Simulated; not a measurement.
## A computed series for GaN: alloy series

Consider GaN in the rock salt structure (space group Fm-3m, No. 225).

Space group Fm-3m (No. 225); a = b = c = 4.2195 Å, α = β = γ = 90.00°

| atom | site | symmetry | x | y | z |
|---|---|---|---|---|---|
| Ga | 4a | m-3m | 0.0000 | 0.0000 | 0.0000 |
| N | 4b | m-3m | 0.5000 | 0.5000 | 0.5000 |
(The calculation used a cell of 2 atoms; values per cell refer to that cell.)

The other end (x = 1) is GaB in the rock salt structure (space group Fm-3m, No. 225; a hypothetical phase, not in the database extracts checked): 11.68 Å³/atom, gap zero; this end may not be an ambient phase.

B replaces a fraction x of N; each row is one arrangement (x, atoms in the cell, starting space group or random), fully relaxed.

Method: PBEsol/PAW, no spin-orbit coupling.

Notes on the quantities. mixing energy: to 0.01 eV only: unlike meshes or grids; against an end that may be hypothetical; deviation of the volume from the linear: Vegard-type) interpolation.

| case | mixing energy | density | shortest interatomic distance | deviation of the volume from the linear |
|---|---|---|---|---|
| base | – | 7.40 g/cm³ | 211.0 pm | – |
| x(B) = 0.25, 8 atoms, P4/mmm | +0.11 eV/atom | 6.84 g/cm³ | 203.3 pm | +1.0 % |
| x(B) = 0.333, 6 atoms, P-3m1 | +0.04 eV/atom | 6.74 g/cm³ | 210.2 pm | +0.2 % |
| x(B) = 0.5, 4 atoms, P4/mmm | +0.18 eV/atom | 6.40 g/cm³ | 218.9 pm | +1.1 % |
| x(B) = 0.75, 8 atoms, Cmmm | +0.07 eV/atom | 6.02 g/cm³ | 210.2 pm | +1.0 % |
| x(B) = 0.75, 8 atoms, C2/m | +0.07 eV/atom | 6.04 g/cm³ | 211.3 pm | +0.7 % |

Each cell is one ordered arrangement of few atoms, which overstates ordering effects compared with a random alloy. Whether these cells are dynamically stable was not tested. The final runs are not spin-polarised. Ga4B3N has a high density of states at the Fermi level and may be magnetic at this level. This is not the structure that GaN has at room temperature and ambient pressure.
